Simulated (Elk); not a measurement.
## Elk run on YSn₃ (Fm-3m, 4 atoms in the cell): self-consistent single point

Method of the run: Elk 10.2.4 with LDA (PW92), all-electron FP-LAPW, Elk's shipped species files, APW+lo basis with extra local orbitals.

Input as run:

```
tasks
  0

tforce
  .true.

rgkmax
  7.5

gmaxvr
  18.0

lmaxapw
  10

lmaxo
  8

nxlo
  2

lorbcnd
  .true.

lradstp
  2

nrmtscf
  2.0

lmaxi
  4

stype
  1

swidth
  0.00183747

maxscl
  100

scale
  1.889726125

avec
    0.0000000000    3.8341630000    3.8341630000
    3.8341630000    0.0000000000    3.8341630000
    3.8341630000    3.8341630000    0.0000000000

atoms
  2
  'Y.in'
  1
  0.0000000000  0.0000000000  0.0000000000    0.0 0.0 0.0
  'Sn.in'
  3
  0.5000000000  0.5000000000  0.5000000000    0.0 0.0 0.0
  0.2500000000  0.2500000000  0.2500000000    0.0 0.0 0.0
  0.7500000000  0.7500000000  0.7500000000    0.0 0.0 0.0

ngridk
  4 4 4
```

Output (repeated stretches shortened):

```
│ Elk code version 10.2.4 │

All units are atomic (Hartree, Bohr, etc.)

│ Ground-state run starting from atomic densities │

Lattice vectors :
   0.000000000       7.245517989       7.245517989
   7.245517989       0.000000000       7.245517989
   7.245517989       7.245517989       0.000000000

Unit cell volume      :    760.7436093
Brillouin zone volume :   0.3260628291

Muffin-tin inner radius fraction :   0.1000000000E-01

Nuclei treated as point charges

Species :    1 (Y)
 parameters loaded from : Y.in
 name : yttrium
 nuclear charge    :   -39.00000000
 electronic charge :    39.00000000
 atomic mass :    162065.4502
 muffin-tin radius :    2.600000000
 number of radial points in muffin-tin :   1199
 atomic positions (lattice), magnetic fields (Cartesian) :
   1 :   0.00000000  0.00000000  0.00000000    0.00000000  0.00000000  0.00000000

Species :    2 (Sn)
 parameters loaded from : Sn.in
 name : tin
 nuclear charge    :   -50.00000000
 electronic charge :    50.00000000
 atomic mass :    216395.0920
 muffin-tin radius :    2.600000000
 number of radial points in muffin-tin :   1199
 atomic positions (lattice), magnetic fields (Cartesian) :
   1 :   0.50000000  0.50000000  0.50000000    0.00000000  0.00000000  0.00000000
   2 :   0.25000000  0.25000000  0.25000000    0.00000000  0.00000000  0.00000000
   3 :  -0.25000000 -0.25000000 -0.25000000    0.00000000  0.00000000  0.00000000

Total number of atoms per unit cell :    4

Spin treatment :
 spin-unpolarised

Number of Bravais lattice symmetries :   48
Number of crystal symmetries         :   48
Crystal has inversion symmetry
Real symmetric eigensolver will be used

k-point grid :      4     4     4
k-point offset :    0.000000000       0.000000000       0.000000000
k-point set is reduced with full crystal symmetry group
Total number of k-points :        8

Muffin-tin radius times maximum |G+k| :    7.500000000
 using average radius
   [... lines left out ...]
 potential will be trimmed for |G| > 2 gkmax
Constant for pseudocharge density :   12
Radial integration step length :    2

G-vector grid sizes :     60    60    60
Number of G-vectors :    75089

Maximum angular momentum used for
 APW functions                      :   10
 outer part of muffin-tin           :    8
 inner part of muffin-tin           :    4

Total nuclear charge    :   -189.0000000
Total core charge       :    118.0000000
Total valence charge    :    71.00000000
Total excess charge     :    0.000000000
Total electronic charge :    189.0000000

Effective Wigner radius, rₛ :   0.9868003611

Number of empty states         :   16
Total number of valence states :   52
Total number of core states    :  118

Conduction state local-orbitals added automatically
Total number of local-orbitals :  452

Exchange-correlation functional :      3     0     0
 Perdew-Wang/Ceperley-Alder, Phys. Rev. B 45, 13244 (1992)
 gradient requirement :    0
 local density approximation (LDA)

Smearing type :    1
 Methfessel-Paxton order 1, Phys. Rev. B 40, 3616 (1989)
Smearing width :   0.1837470000E-02
Effective electronic temperature (K) :    580.2271348

Mixing type :    3
 Broyden mixing, J. Phys. A: Math. Gen. 17, L317 (1984)

Kohn-Sham potential initialised from atomic data
│ Self-consistent loop started │
│ Loop number : 1 │
 total energy                :     -21913.0329862
│ Loop number : 2 │
 total energy                :     -21913.0412407
RMS change in Kohn-Sham potential (target) :   0.2430731637E-01 (  0.1000000000E-05)
Absolute change in total energy (target)   :   0.8254490880E-02 (  0.1000000000E-03)
│ Loop number : 3 │
 total energy                :     -21913.0075553
RMS change in Kohn-Sham potential (target) :   0.2420520124E-01 (  0.1000000000E-05)
Absolute change in total energy (target)   :   0.3162183008E-01 (  0.1000000000E-03)
│ Loop number : 4 │
 total energy                :     -21912.1177386
RMS change in Kohn-Sham potential (target) :   0.2213958115E-01 (  0.1000000000E-05)
Absolute change in total energy (target)   :   0.8977221564     (  0.1000000000E-03)
│ Loop number : 5 │
 total energy                :     -21907.1678853
RMS change in Kohn-Sham potential (target) :   0.9806726615E-02 (  0.1000000000E-05)
Absolute change in total energy (target)   :    5.174283830     (  0.1000000000E-03)
   [... lines left out ...]
Absolute change in total energy (target)   :   0.8780530239E-02 (  0.1000000000E-03)
│ Loop number : 12 │
 total energy                :     -21903.2649237
RMS change in Kohn-Sham potential (target) :   0.3737720188E-05 (  0.1000000000E-05)
Absolute change in total energy (target)   :   0.3550810790E-02 (  0.1000000000E-03)
│ Loop number : 13 │
 total energy                :     -21903.2648165
RMS change in Kohn-Sham potential (target) :   0.6794240044E-06 (  0.1000000000E-05)
Absolute change in total energy (target)   :   0.9948703992E-03 (  0.1000000000E-03)
│ Loop number : 14 │
 total energy                :     -21903.2648871
RMS change in Kohn-Sham potential (target) :   0.1793065333E-06 (  0.1000000000E-05)
Absolute change in total energy (target)   :   0.1781826941E-03 (  0.1000000000E-03)
│ Loop number : 15 │
 total energy                :     -21903.2649624
RMS change in Kohn-Sham potential (target) :   0.2726607386E-07 (  0.1000000000E-05)
Absolute change in total energy (target)   :   0.3082330659E-04 (  0.1000000000E-03)
Convergence targets achieved

│ Loop number : 16 │

Energies :
 Fermi                       :     0.245428935130
 sum of eigenvalues          :     -13179.4138412
 electron kinetic            :      22980.6723482
 core electron kinetic       :      22207.7497268
 Coulomb                     :     -44298.1808652
 Coulomb potential           :     -35383.3802819
 nuclear-nuclear             :     -1899.70026641
 electron-nuclear            :     -49413.5809157
 Hartree                     :      7015.10031690
 Madelung                    :     -26606.4907242
 xc potential                :     -776.705907479
 exchange                    :     -567.816302646
 correlation                 :     -17.9401500851
 total energy                :     -21903.2649697

Density of states at Fermi energy :    332.7505823
 (states/Hartree/unit cell)

Estimated indirect band gap :   0.6886150688E-02
 from k-point      8 to k-point      5
Estimated direct band gap   :   0.1378398381E-01
 at k-point      5

Charges :
 core                        :    118.0000000
 valence                     :    71.00000000
 interstitial                :    7.924548478
 muffin-tins (core leakage)
  species :    1 (Y)
   atom    1                 :    36.71230189     (  0.8928049482E-05)
  species :    2 (Sn)
   atom    1                 :    48.06993124     (  0.6790226490E-04)
   atom    2                 :    48.14660919     (  0.6814811312E-04)
   atom    3                 :    48.14660919     (  0.6814811312E-04)
 total in muffin-tins        :    181.0754515
 total calculated charge     :    188.9997803
 total charge                :    189.0000000
 error                       :   0.2197377018E-03

│ Self-consistent loop stopped │

Forces :
 species :    1 (Y)
  atom :    1
   Hellmann-Feynman          :     0.00000000    0.00000000    0.00000000
   IBS                       :    -0.00000000    0.00000000   -0.00000000
   total force               :     0.00000000    0.00000000   -0.00000000
   total magnitude           :     0.00000000
 species :    2 (Sn)
  atom :    1
   Hellmann-Feynman          :     0.00000000    0.00000000    0.00000000
   IBS                       :     0.00000000    0.00000000   -0.00000000
   total force               :     0.00000000    0.00000000   -0.00000000
   total magnitude           :     0.00000000
  atom :    2
   Hellmann-Feynman          :    -0.00000000   -0.00000000    0.00000000
   IBS                       :     0.00000000    0.00000000   -0.00000000
   total force               :     0.00000000    0.00000000    0.00000000
   total magnitude           :     0.00000000
  atom :    3
   Hellmann-Feynman          :    -0.00000000   -0.00000000   -0.00000000
   IBS                       :     0.00000000    0.00000000    0.00000000
   total force               :    -0.00000000   -0.00000000   -0.00000000
   total magnitude           :     0.00000000
```

The run converged in 16 iterations. The count includes the last loop, which Elk runs after its targets are met.

The starting cell comes from a database of computed structures (which also holds hypothetical and non-ambient phases and stackings), without a prior relaxation at this level. Its lattice was rescaled by a random factor within 2.5 % of one. Values depend on the basis (sphere radii, cutoffs, local orbitals), which need not be converged. The log's line on a gap gives a spacing of levels on this mesh, which the program prints for metals too. The density of states at the Fermi energy also hangs on this coarse mesh (8 k-points) and narrow smearing, and can be far from its converged value.

Cost on one core of a shared machine: roughly 80 s.
